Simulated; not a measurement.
**Effect of isotropic strain −0.68 % on PbI2**

Consider PbI₂ in the CdI2 type structure (space group P-3m1, No. 164; a = 4.560 Å, c = 7.054 Å).

Modification: an isotropic linear strain of −0.68 %; the atoms relax in the strained cell.

Calculations: r2SCAN+rVV10 (plane waves to 500 eV, PAW, no spin-orbit coupling). Settings: 8×8×5 k-points, 0.05 eV Fermi–Dirac smearing.

The volume per atom shrinks by 0.86 Å³, from 42.34 Å³ to 41.48 Å³ and the space group remains P-3m1 (No. 164). The shortest interatomic distance drops by 0.0084 Å, from 3.236 Å to 3.227 Å and the energy rises by 0.8 meV/atom. The pressure (mean of the normal stresses, compression positive) goes from zero to 0.31 GPa and the band gap decreases by 0.03 eV, from 2.58 eV to 2.55 eV. The gap character stays direct at A and the mean gap deformation potential ΔEg/Δln V comes out as +1.7 eV. The width of the top valence band grows by 0.105 eV to 1.02 eV and the electron mass changes from 1.3 mₑ along k, 0.24 mₑ across (at A) to 1.2 mₑ along k, 0.24 mₑ across (at A). The hole mass becomes 0.56 mₑ along k, 0.80 mₑ across (at A) (base: 0.61 mₑ along k, 1.0 mₑ across (at A)) and the largest internal atomic displacement is 0.023 Å.

Final structure:

```xyz
3
Lattice="4.5289 0.0000 0.0000 -2.2645 3.9222 0.0000 0.0000 0.0000 7.0059" Properties=species:S:1:pos:R:3 pbc="T T T"
Pb     0.0000     0.0000     0.0000
I      0.0000     2.6148     1.8919
I      2.2645     1.3074     5.1140
```

Cost of the whole job for the changed cell (relaxation, final SCF and bands): roughly 2.4 core-minutes.

Spin-orbit coupling, missing from the scalar runs, can matter with I and Pb. Effective masses come from finite differences of ±0.01 Å⁻¹. Along k means along the line from Γ to the band edge. Whether these cells are dynamically stable was not tested.

The program is an electronic-structure code.
